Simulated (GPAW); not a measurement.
GPAW run on SnS2 (P-3m1, 3 atoms in the cell): self-consistent single point

Computed with PBE, GPAW PAW datasets PBE (gpaw-data 1.0.1) (plane waves; GPAW).

Input as run:

```python
from ase import Atoms
from ase.units import GPa
from gpaw import GPAW, PW, FermiDirac

atoms = Atoms(['Sn', 'S', 'S'],
              cell=[[3.709583, 0.000000, 0.000000],
                    [-1.854792, 3.212594, 0.000000],
                    [0.000000, 0.000000, 6.288627]],
              positions=[[0.000000, 0.000000, 0.000000],
                         [-0.000002, 2.141730, 1.475626],
                         [1.854793, 1.070864, 4.813001]],
              pbc=True)

calc = GPAW(mode=PW(600),
            xc='PBE',
            kpts=(5, 5, 3),
            occupations=FermiDirac(0.0),
            nbands=-4,
            convergence={'forces': 0.001, 'bands': -2},
            symmetry={'symmorphic': False, 'tolerance': 0.0005},
            maxiter=120)

atoms.calc = calc

energy = atoms.get_potential_energy()
print('Energy (eV):', round(energy, 6))
forces = atoms.get_forces()
print('Forces (eV/Ang):')
print(forces.round(5))
stress = atoms.get_stress()
print('Stress (GPa, Voigt):', (stress / GPa).round(4))
```

Output (repeated stretches shortened):

```
Input parameters:
  convergence: {bands: -2,
                forces: 0.001}
  kpts: [5 5 3]
  maxiter: 120
  mode: {ecut: 600.0,
         name: pw}
  nbands: -4
  occupations: {fixmagmom: False,
                name: fermi-dirac,
                width: 0.0}
  symmetry: {symmorphic: False,
             tolerance: 0.0005}
  xc: PBE

species:
  Sn:
    name: Tin
    Z: 50.0
    valence: 14
    core: 36
    charge: 0.0
    file: Sn.PBE.gz

    # Using partial waves for Sn as LCAO basis

  S:
    name: Sulfur
    Z: 16.0
    valence: 6
    core: 10
    charge: 0.0
    file: S.PBE.gz

    # Using partial waves for S as LCAO basis

Reference energy: -189725.933102  # eV

Spin-paired calculation

Convergence criteria:
 Maximum [total energy] change in last 3 cyles: 0.0005 eV / valence electron
 Maximum integral of absolute [dens]ity change: 0.0001 electrons / valence electron
 Maximum integral of absolute [eigenst]ate change: 4e-08 eV^2 / valence electron
 Maximum change in the atomic [forces] across last 2 cycles: 0.001 eV/Ang OR
Maximum error relative to the maximum force is below inf
 Maximum number of scf [iter]ations: 120

Symmetries present (total): 12
Symmetries with fractional translations: 0
75 k-points: 5 x 5 x 3 Monkhorst-Pack grid
12 k-points in the irreducible part of the Brillouin zone
       k-points in crystal coordinates                weights
   0:     0.00000000    0.00000000    0.00000000          1/75
   1:     0.00000000    0.00000000    0.33333333          2/75
   2:     0.20000000    0.00000000   -0.33333333          6/75
   [... 7 lines left out ...]
          ...
  11:     0.40000000    0.40000000    0.33333333         12/75

Wave functions: Plane wave expansion
  Cutoff energy: 600.000 eV
  Number of coefficients (min, max): 2486, 2521
  Pulay-stress correction: 0.000000 eV/Ang^3 (de/decut=0.000000)

Occupation numbers: # Zero width

Eigensolver

Densities:
  Coarse grid: 21*21*36 grid
  Fine grid: 42*42*72 grid
  Total Charge: 0.000000

Density mixing:
  Method: separate
  Backend: pulay
  Linear mixing parameter: 0.05
  old densities: 5
  Damping of long wavelength oscillations: 50

Hamiltonian:
  XC and Coulomb potentials evaluated on a 42*42*72 grid
  External potential:
    NoExternalPotential

XC parameters: PBE with 2 nearest neighbor stencil

Number of atoms: 3
Number of atomic orbitals: 17
Number of bands in calculation: 17
Number of valence electrons: 26
Bands to converge: 15

Density initialized from atomic densities
  17 bands from LCAO basis set

Atomic positions and initial magnetic moments

Positions:
   0 Sn     0.000000    0.000000    0.000000    ( 0.0000,  0.0000,  0.0000)
   1 S     -0.000002    2.141730    1.475626    ( 0.0000,  0.0000,  0.0000)
   2 S      1.854793    1.070864    4.813001    ( 0.0000,  0.0000,  0.0000)

Unit cell:
           periodic     x           y           z      points  spacing
  1. axis:    yes    3.709583    0.000000    0.000000    21     0.1530
  2. axis:    yes   -1.854792    3.212594    0.000000    21     0.1530
  3. axis:    yes    0.000000    0.000000    6.288627    36     0.1747

  Lengths:   3.709583   3.709584   6.288627
  Angles:   90.000000  90.000000 120.000000

Effective grid spacing dv^(1/3) = 0.1678

     iter     time        total  log10-change:
                         energy   eigst   dens  force
iter:   1 --:--:--   -13.817125   +0.50
iter:   2 --:--:--   -13.751547   -0.50  -1.12
iter:   3 --:--:--   -13.452817   -1.16  -1.16
iter:   4 --:--:--   -13.433354   -1.33  -1.37
iter:   5 --:--:--   -13.478532   -1.46  -1.58
iter:   6 --:--:--   -13.433249   -2.54  -1.73
iter:   7 --:--:--   -13.400204   -1.79  -1.89
iter:   8 --:--:--   -13.397463   -3.36  -2.45
iter:   9 --:--:--   -13.397656c  -3.83  -3.02
iter:  10 --:--:--   -13.397560c  -3.83  -2.87
iter:  11 --:--:--   -13.397446c  -4.19  -3.10
iter:  12 --:--:--   -13.397447c  -4.68  -3.61
iter:  13 --:--:--   -13.397443c  -5.29  -3.77
iter:  14 --:--:--   -13.397442c  -5.80  -3.96
iter:  15 --:--:--   -13.397442c  -6.07  -4.06c
iter:  16 --:--:--   -13.397443c  -6.08  -4.12c
iter:  17 --:--:--   -13.397442c  -6.16  -4.07c
iter:  18 --:--:--   -13.397442c  -6.78  -4.87c
iter:  19 --:--:--   -13.397442c  -7.24  -4.84c
iter:  20 --:--:--   -13.397442c  -7.53c -4.99c
iter:  21 --:--:--   -13.397442c  -8.03c -5.13c -4.26c

Converged after 21 iterations.

Dipole moment: (0.000000, -0.000000, 0.000000) |e|*Ang

Energy contributions relative to reference atoms: (reference = -189725.933102)

Kinetic:        +17.699440
Potential:      -16.776343
External:        +0.000000
XC:             -14.448258
Entropy (-ST):   +0.000000
Local:           +0.127719
SIC:             +0.000000
--------------------------
Free energy:    -13.397442
Extrapolated:   -13.397442

Showing only first 2 kpts
 Kpt  Band  Eigenvalues  Occupancy
  0    11      3.26617    2.00000
  0    12      3.37607    2.00000
  0    13      5.33864    0.00000
  0    14      7.16392    0.00000

  1    11      3.31287    2.00000
  1    12      3.31287    2.00000
  1    13      6.05110    0.00000
  1    14      7.18104    0.00000

Fermi level: 4.24999

Gap: 1.637 eV
Transition (v -> c):
  (s=0, k=3, n=12, [0.20, 0.00, 0.00]) -> (s=0, k=7, n=13, [0.40, 0.00, -0.33])
Direct/indirect transitions are different
Direct gap: 1.908 eV
Transition at: (s=0, k=7, n=12, [0.40, 0.00, -0.33])
Energy (eV): -13.397442

Forces in eV/Ang:
  0 Sn    0.00000    0.00000    0.00000
  1 S     0.00000    0.00000   -0.07670
  2 S     0.00000   -0.00000    0.07670

Stress tensor:
     0.001362     0.000000     0.000000
     0.000000     0.001362    -0.000000
     0.000000    -0.000000    -0.000501
Stress (GPa, Voigt): [ 0.2183  0.2183 -0.0803 -0.      0.      0.    ]
```

The run converged in 21 iterations. GPAW prints stress with tension positive.

The starting cell comes from a database of computed structures (which also holds hypothetical and non-ambient phases and stackings), without a prior relaxation at this level. Its lattice was rescaled by a random factor within 2.5 % of one. Another mesh or the band path of this cell gives a smaller gap, so this value is not converged in the mesh.
